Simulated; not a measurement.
# A15 Nb₃Sn (cubic form, which distorts at low temperature): how far can PBE be trusted?

Programs: an electronic-structure code.

```
property                         PBE     LDA  PBE-D3(BJ)       reference  PBE less reference
----------------------------  ------  ------  ----------  --------------  ------------------
lattice constant a (Å)         5.319   5.221       5.255          5.289*             +0.57 %
bulk modulus B0 (GPa)            162     185         175             165              -1.8 %
cohesive energy (eV/atom)       6.21    7.58        6.89               –                   –
formation enthalpy (eV/atom)  -0.185  -0.215      -0.207  -0.158 ± 0.02*          not scored
```

PBE makes the lattice constant a slightly too large (+0.57 %). It does well for the bulk modulus (-1.8 %). Where no measured value is used, PBE differs from PBE-D3(BJ) by -0.68 eV/atom in the cohesive energy.

A star marks values at room or unstated temperature without corrections; heat and zero-point motion as a rule enlarge cells and lower moduli and gaps.

Low-temperature values still hold zero-point motion unless their source removed it.

Called good within 5.0 % for the bulk modulus.

Called well off beyond 13.3 % for the bulk modulus (bounds picked here from the quality of each reference); against an uncorrected reference the lattice constant a is called beyond 0.5 % where a correction would as a rule widen the miss, else beyond 3 %.

Not scored: formation enthalpy (PBE's difference from the reference is about as large as the doubt on that reference).

Free atoms are spin-polarised, in the lowest state found; at levels without +SOC their spin–orbit coupling is left out.

Spin–orbit coupling is left out, also for the solids with elements from indium on (A15 Nb3Sn); its size isn't shown.

Differences are worked out from the printed values.

The references are measured values: lattice constant a temperature unstated, bulk modulus low temperature, formation enthalpy room temperature, unchecked.

Unless a row names a cell, each level is at its own relaxed cell.

Caveats: symmetry holds this phase in the static calculation, where it need not be a minimum (PBE, LDA, PBE-D3(BJ)); the free atom's electronic state is in doubt (PBE, PBE-D3(BJ)). The program's density-functional and Hartree–Fock values are scalar-relativistic unless marked +SOC, with PAW data made under PBE.

References as tabulated in Priinits et al. (2024), arXiv:2406.00817; Lu and Klein (1997), arXiv:cond-mat/9704251; Wang et al. (2021), doi:10.1038/s41598-021-94550-5.
